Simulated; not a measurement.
The reference is GaP in the zinc blende structure (space group F-43m, No. 216; a = 5.4390 Å).

Levels (PAW, earlier PAW set): PBEsol (420 eV, no spin-orbit coupling); HSE06 (420 eV, spin-orbit coupling left out).

Its gap is 1.45 eV with PBEsol and 2.24 eV with HSE06.

Modification: full substitution Ga → B; the structure is relaxed again.

With PBEsol the gap becomes 1.11 eV.

### Question
If the HSE06 correction stayed the same, what would the HSE06 gap be, and what does the HSE06 run give?

### Answer
A rigid correction of +0.79 eV gives 1.90 eV. The HSE06 run gives 1.94 eV, so the correction itself changes by +0.04 eV.

Single points use the geometry relaxed with PBEsol. HSE06 was sampled on its mesh, a few special points and the semilocal edge points, so its gap is an upper bound. No phonon test of stability was made.
